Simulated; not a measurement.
## A computed series for MgTe: response to strain

Start from MgTe in the wurtzite structure (space group P6_3mc, No. 186; a = 4.609 Å, c = 7.500 Å). Axes: x lies along a and z along c of the hexagonal cell.

Strains are applied to the cell and any free atomic positions relax.

Calculations: Kohn–Sham DFT with the PBE functional, run with PAW and 420 eV plane waves, no SOC.

Notes on the quantities. energy relative to the base: free energy F; band gap: an upper bound: an edge found on the path is not a true extremum; the base alone; pressure: mean of the normal stresses, compression positive.

| variant | energy relative to the base | volume per atom | band gap | pressure |
|---|---|---|---|---|
| base | 0 meV/atom | 34.49 Å³ | 2.37 eV | -0.01 GPa |
| tensor shear ε_xz = +0.33 % | 0.0 meV/atom | 34.49 Å³ | 2.36 eV | -0.01 GPa |
| tensor shear ε_xz = +1.67 % | (withheld) | 34.48 Å³ | 2.30 eV | -0.01 GPa |
| tensor shear ε_xz = +0.67 % | +0.2 meV/atom | 34.49 Å³ | 2.35 eV | -0.01 GPa |
| tensor shear ε_xz = +2.00 % | (withheld) | 34.48 Å³ | 2.29 eV | -0.02 GPa |
| tensor shear ε_xz = +1.00 % | (withheld) | 34.49 Å³ | 2.33 eV | -0.01 GPa |
| tensor shear ε_xz = +1.33 % | (withheld) | 34.49 Å³ | 2.32 eV | -0.01 GPa |

What belongs in the blanks?


- tensor shear ε_xz = +1.67 %, energy relative to the base: +1.3 meV/atom
- tensor shear ε_xz = +2.00 %, energy relative to the base: +1.8 meV/atom
- tensor shear ε_xz = +1.00 %, energy relative to the base: +0.5 meV/atom
- tensor shear ε_xz = +1.33 %, energy relative to the base: +0.8 meV/atom

With Te present, leaving out spin-orbit coupling can change the band edges. No phonon test of stability was made.
